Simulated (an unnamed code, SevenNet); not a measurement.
For PbF₄ (I4/mmm, No. 139), the machine-learned potential SevenNet-0 (trained on PBE and PBE+U data) gives:

- lattice constant a: 4.372 Å
- lattice parameter c: 8.558 Å

Q: What does r²SCAN (unnamed code, plane waves, PAW) give for the same quantities?

A: 
- lattice constant a: 4.295 Å (falls by 1.8 %)
- lattice parameter c: 7.959 Å (drops by 7.0 %)

Changes are worked out from the printed values.

Unless a cell is named, each level is at its own relaxed cell (SevenNet-0 16.35, r²SCAN 14.68 Å³/atom).

Levels without +SOC leave out spin–orbit coupling, which shifts energies and cells of such heavy elements.

The unnamed code's density-functional and Hartree–Fock values are scalar-relativistic unless marked +SOC, with PAW data made under PBE.
